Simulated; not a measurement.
Structure of liquid or glassy (it is in mid-quench) Si40Ge8 (periodic cell): The frame is taken from the quench, at a set temperature of 765 K (the ramp that ends there ran at a mean of 1020 K), run with the CHGNet potential and a short-range wall. The volume is set by the preparation, not predicted. It is a model cell: composition and starting density were chosen by hand, and all elements were melted together. Levels lie close to the Fermi energy in this frame, and no moments were tried. The stretch lasted under a few ps.

```yaml
crystal:
  lattice:
    - [10.11851, 0.00000, 0.00000]
    - [0.00000, 10.11851, 0.00000]
    - [0.00000, 0.00000, 10.11851]
  atoms:
    - { symbol: Si, position: [0.97618, 0.78011, 0.71959] }
    - { symbol: Si, position: [0.54951, 0.82596, 0.67473] }
    - { symbol: Si, position: [0.81060, 0.62528, 0.98199] }
    - { symbol: Si, position: [0.41149, 0.49345, 0.67102] }
    - { symbol: Si, position: [0.43071, 0.27263, 0.31362] }
    - { symbol: Si, position: [0.95798, 0.73414, 0.15450] }
    - { symbol: Si, position: [0.53262, 0.41674, 0.47439] }
    - { symbol: Si, position: [0.62831, 0.22934, 0.19812] }
    - { symbol: Si, position: [0.19868, 0.60283, 0.34317] }
    - { symbol: Si, position: [0.29255, 0.28143, 0.66563] }
    - { symbol: Si, position: [0.62528, 0.38013, 0.90042] }
    - { symbol: Si, position: [0.10952, 0.42546, 0.82923] }
    - { symbol: Si, position: [0.96132, 0.96691, 0.11539] }
    - { symbol: Si, position: [0.87851, 0.37185, 0.37640] }
    - { symbol: Si, position: [0.99592, 0.09177, 0.51749] }
    - { symbol: Si, position: [0.16179, 0.08111, 0.06438] }
    - { symbol: Si, position: [0.02499, 0.00034, 0.72155] }
    - { symbol: Si, position: [0.23705, 0.99831, 0.83784] }
    - { symbol: Si, position: [0.12117, 0.65696, 0.85346] }
    - { symbol: Si, position: [0.32807, 0.95133, 0.36067] }
    - { symbol: Si, position: [0.73937, 0.34730, 0.58837] }
    - { symbol: Si, position: [0.70086, 0.43592, 0.11858] }
    - { symbol: Si, position: [0.70437, 0.60009, 0.61537] }
    - { symbol: Si, position: [0.77323, 0.11754, 0.56177] }
    - { symbol: Si, position: [0.17058, 0.28838, 0.24626] }
    - { symbol: Si, position: [0.24251, 0.67678, 0.10812] }
    - { symbol: Si, position: [0.56416, 0.06570, 0.63610] }
    - { symbol: Si, position: [0.39515, 0.14200, 0.49964] }
    - { symbol: Si, position: [0.08518, 0.94008, 0.36804] }
    - { symbol: Si, position: [0.73740, 0.02464, 0.14835] }
    - { symbol: Si, position: [0.10155, 0.40289, 0.42121] }
    - { symbol: Si, position: [0.75678, 0.76884, 0.79794] }
    - { symbol: Si, position: [0.41918, 0.80645, 0.01754] }
    - { symbol: Si, position: [0.75184, 0.92673, 0.39117] }
    - { symbol: Si, position: [0.61501, 0.67490, 0.10679] }
    - { symbol: Si, position: [0.35015, 0.79995, 0.79118] }
    - { symbol: Si, position: [0.86880, 0.76036, 0.48670] }
    - { symbol: Si, position: [0.53526, 0.84723, 0.42264] }
    - { symbol: Si, position: [0.26205, 0.90385, 0.16569] }
    - { symbol: Si, position: [0.95943, 0.59201, 0.35361] }
    - { symbol: Ge, position: [0.84831, 0.01041, 0.87429] }
    - { symbol: Ge, position: [0.21805, 0.36419, 0.02507] }
    - { symbol: Ge, position: [0.25319, 0.77558, 0.56052] }
    - { symbol: Ge, position: [0.88427, 0.25992, 0.15815] }
    - { symbol: Ge, position: [0.51452, 0.57715, 0.86807] }
    - { symbol: Ge, position: [0.45960, 0.16195, 0.82228] }
    - { symbol: Ge, position: [0.59954, 0.62546, 0.35675] }
    - { symbol: Ge, position: [0.87690, 0.39421, 0.91908] }
```

Method: PBE, scalar-relativistic without spin-orbit coupling (plane waves to 420 eV, PAW). Sampling: one k-point at (1/4, 1/4, 1/4); Fermi-Dirac width 0.1 eV; no spin polarisation. One k-point is coarse where levels lie close to the Fermi energy, as here: forces can move by some tenths of an eV/Å on a denser mesh.

Q: What static pressure (without the ions' kinetic part) does the frame have on this sampling and cutoff?

A: -1.55 GPa

Q: Give the DFT forces beside those of the CHGNet potential, and the mean absolute difference of the components.

A: 
| atom | Fx | Fy | Fz | Fx CHGNet | Fy CHGNet | Fz CHGNet |
|---|---|---|---|---|---|---|
| Si1 | -0.30 | -0.25 | -0.97 | -0.45 | -0.44 | -0.80 |
| Si2 | 0.54 | 0.09 | -0.79 | 0.47 | 0.31 | -0.57 |
| Si3 | 0.45 | 1.05 | 0.24 | 0.43 | 0.53 | 0.50 |
| Si4 | -0.38 | -0.34 | -1.30 | -0.26 | -0.65 | -0.92 |
| Si5 | -0.48 | 0.11 | -0.25 | -0.64 | 0.30 | 0.06 |
| Si6 | 0.25 | -0.85 | -0.50 | 0.17 | -0.79 | -0.50 |
| Si7 | 0.24 | 0.51 | 0.31 | 0.09 | 0.38 | 0.40 |
| Si8 | -0.32 | -0.17 | -0.23 | -0.13 | -0.35 | -0.10 |
| Si9 | 0.39 | 0.58 | 0.62 | 0.15 | 0.64 | 0.22 |
| Si10 | -0.57 | 0.45 | 0.43 | 0.07 | 0.43 | 0.60 |
| Si11 | 0.04 | -1.95 | -0.53 | 0.03 | -1.36 | -0.31 |
| Si12 | 0.21 | -0.34 | -0.71 | -0.29 | -0.02 | -0.39 |
| Si13 | 0.36 | 0.17 | 0.03 | 0.08 | -0.14 | -0.04 |
| Si14 | -0.69 | 0.17 | 0.60 | -0.83 | -0.03 | 0.45 |
| Si15 | 0.57 | 0.74 | -0.22 | 0.17 | 0.44 | -0.30 |
| Si16 | -0.06 | 0.70 | -0.69 | 0.00 | 0.45 | -0.72 |
| Si17 | 1.67 | 0.51 | 0.21 | 1.25 | 0.25 | 0.82 |
| Si18 | -0.19 | 1.02 | 0.19 | -0.20 | 0.97 | 0.13 |
| Si19 | 0.95 | 0.33 | 0.21 | 0.96 | 0.33 | 0.60 |
| Si20 | 0.85 | 0.96 | 3.20 | 1.09 | 0.38 | 3.25 |
| Si21 | -0.10 | 1.09 | -0.98 | 0.03 | 0.32 | -1.19 |
| Si22 | -0.65 | 0.04 | 0.20 | -0.21 | -0.07 | 0.01 |
| Si23 | -0.17 | 0.23 | -0.06 | 0.20 | 0.52 | -0.18 |
| Si24 | -0.18 | -0.46 | -0.32 | -0.25 | -0.18 | -0.58 |
| Si25 | 1.03 | -1.09 | -1.38 | 1.57 | -1.03 | -1.11 |
| Si26 | -1.26 | -0.70 | 0.09 | -1.13 | -0.61 | -0.16 |
| Si27 | 0.02 | -1.01 | -0.01 | -0.06 | -0.84 | 0.17 |
| Si28 | -0.44 | -0.76 | -0.40 | -0.39 | -0.31 | -0.50 |
| Si29 | -0.49 | -0.80 | -0.06 | -0.23 | -0.42 | -0.50 |
| Si30 | -0.16 | -0.20 | 0.76 | -0.06 | 0.01 | 0.86 |
| Si31 | 0.74 | 0.06 | 1.79 | 0.29 | 0.49 | 1.03 |
| Si32 | -0.05 | 0.18 | 0.38 | -0.07 | 0.20 | 0.17 |
| Si33 | 0.86 | -0.45 | 0.28 | 0.78 | -0.30 | 0.18 |
| Si34 | -0.37 | 1.38 | -0.79 | -0.48 | 1.72 | -0.78 |
| Si35 | -0.16 | 0.12 | 0.65 | -0.43 | 0.06 | 0.19 |
| Si36 | -0.68 | -0.59 | 0.74 | -0.57 | -0.25 | 0.49 |
| Si37 | 0.83 | -0.71 | 0.89 | 0.56 | -1.12 | 0.97 |
| Si38 | -0.52 | -0.26 | 1.01 | -0.21 | -0.28 | 0.46 |
| Si39 | -0.30 | -0.30 | -1.80 | -0.24 | -0.44 | -1.94 |
| Si40 | -0.37 | 1.00 | -0.83 | 0.07 | 0.90 | -0.51 |
| Ge41 | -0.94 | -0.50 | 0.47 | -0.61 | -0.23 | 0.79 |
| Ge42 | 0.54 | -0.26 | 0.28 | 0.41 | -0.27 | 0.45 |
| Ge43 | -0.49 | -0.80 | -1.26 | -0.17 | -0.33 | -1.18 |
| Ge44 | 0.67 | -0.24 | 0.06 | 0.14 | 0.01 | 0.16 |
| Ge45 | -0.27 | 0.78 | -0.02 | -0.53 | 0.42 | -0.13 |
| Ge46 | -0.39 | 1.02 | 0.83 | -0.46 | 0.60 | 0.52 |
| Ge47 | 0.19 | -0.03 | -0.14 | -0.28 | -0.19 | -0.14 |
| Ge48 | -0.40 | -0.23 | -0.21 | 0.16 | -0.01 | 0.08 |
(forces in eV/Å)
Mean absolute difference 0.229 eV/Å against an r.m.s. DFT component of 0.71 eV/Å.
